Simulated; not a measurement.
Data:

End structure of a slab of composition InSe (4 atoms a cell, 5.5 Å from the lowest to the highest atom), a constructed model, named by its composition alone, at the in-plane lattice given:

```
CELL_PARAMETERS angstrom
      4.00000     0.00000     0.00000
     -2.00000     3.46410     0.00000
      0.00000     0.00000    22.50000
ATOMIC_POSITIONS crystal
  Se 0.33333 0.66667 0.35384
  In 0.66667 0.33333 0.41244
  In 0.66667 0.33333 0.53778
  Se 0.33333 0.66667 0.59638
```

Set-up: 4 atoms; mesh 6x6x1; 0.025 eV smearing; dipole correction on; single point; on the structure that PBE left; no spin, no spin-orbit, no U.

**Question.** Estimate the gap of the slab on its k-mesh that the program with r2SCAN, at the PBE geometry returns for this input.

**Answer.** 2.18 eV

**Question.** What is the computed highest filled level below the top vacuum level (r2SCAN, at the PBE geometry)?

**Answer.** 6.35 eV
